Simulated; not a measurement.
Reference: ZnO (F-43m), PBEsol with spin-orbit coupling, rigid bands (plane waves, PAW); axes and stresses refer to this cell.

```yaml
crystal:
  lattice:
    - [0.00000, 2.27432, 2.27432]
    - [2.27432, 0.00000, 2.27432]
    - [2.27432, 2.27432, 0.00000]
  atoms:
    - { symbol: Zn, position: [0.00000, 0.00000, 0.00000] }
    - { symbol: O, position: [0.75000, 0.75000, 0.75000] }
```

The Seebeck coefficient, n-type 1e19 cm⁻³ is -85 μV/K. The hole conductivity mass comes out as 1.79 mₑ and the electron conductivity mass is 0.138 mₑ.

```
Change                                              Seebeck coefficient, n-type 1e19 cm⁻³  hole conductivity mass  electron conductivity mass
--------------------------------------------------  -------------------------------------  ----------------------  --------------------------
functional PBE, cell relaxed with it                                             -87 μV/K                 1.83 mₑ                    0.142 mₑ
hydrostatic pressure -2 GPa                                                      -83 μV/K                 1.80 mₑ                    0.134 mₑ
hydrostatic pressure 10 GPa                                                      -92 μV/K                     [?]                         [?]
hydrostatic pressure 2 GPa                                                            [?]                 1.78 mₑ                    0.141 mₑ
hydrostatic pressure 5 GPa                                                       -88 μV/K                     [?]                    0.146 mₑ
uniaxial stress zz = -1 GPa (compression positive)                               -84 μV/K                 1.61 mₑ                    0.137 mₑ
```

Q: What belongs in the gaps?

A: 
- hydrostatic pressure 10 GPa, hole conductivity mass: 1.74 mₑ
- hydrostatic pressure 10 GPa, electron conductivity mass: 0.152 mₑ
- hydrostatic pressure 2 GPa, Seebeck coefficient, n-type 1e19 cm⁻³: -86 μV/K
- hydrostatic pressure 5 GPa, hole conductivity mass: 1.75 mₑ

Masses are for dilute carriers at 300 K, harmonic means over directions unless an axis is named. Seebeck coefficients are for the stated density at 300 K, with one relaxation time for all states and whether or not that doping can be reached. Stresses and pressures are the targets of the relaxation.  The structure type is held under load, also where the real crystal would transform.

ZnO (F-43m) is not the form stable at room temperature and pressure; it is a metastable, high-pressure, high- or low-temperature or hypothetical form.
